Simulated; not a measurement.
LaN under a change: strain tensor (xx, yy, zz, yz, xz, xy) = (+1.09, +0.45, +1.73, −0.23, −0.07, +0.24) %

Take LaN (space group P4/nmm, No. 129; a = 3.708 Å, c = 5.262 Å; a model cell, its experimental status unchecked; relaxed with 0.1 eV smearing) as the base. Axes: x, y, z lie along a, b, c of the conventional cell.

It is then changed as follows: strain tensor (xx, yy, zz, yz, xz, xy) = (+1.09, +0.45, +1.73, −0.23, −0.07, +0.24) %, atoms relaxed at fixed cell.

Level of theory: PBEsol (PAW; 420 eV plane waves; no spin-orbit coupling). k-mesh 16×16×11 (Γ-centred); smearing 0.1 eV (Fermi–Dirac).

* **Volume per atom**: 18.68 Å³ (base 18.08 Å³)
* **Space group**: P-1 (No. 2) (base P4/nmm (No. 129))
* **Shortest interatomic distance**: 2.536 Å (base 2.558 Å)
* **Energy relative to the base (free energy F)**: +7.7 meV/atom
* **Band gap**: zero (base zero)
* **Largest internal atomic displacement**: 0.045 Å
* **Stress (xx, yy, zz, yz, xz, xy; compression positive)**: (-4.1, -3.2, -3.9, 0.3, 0.1, -0.3) GPa

Stability against distortions was not tested. The base started in Pnma and relaxed to P4/nmm at this level. The final runs are not spin-polarised. The shortest distance is sensitive to smearing and k-mesh: relaxed with 0.05 eV smearing on a 13×13×9 mesh, the unstrained cell has 2.538 Å, a shift about as large as the change under strain shown here. The zero or small gap of LaN can change with the level of theory.
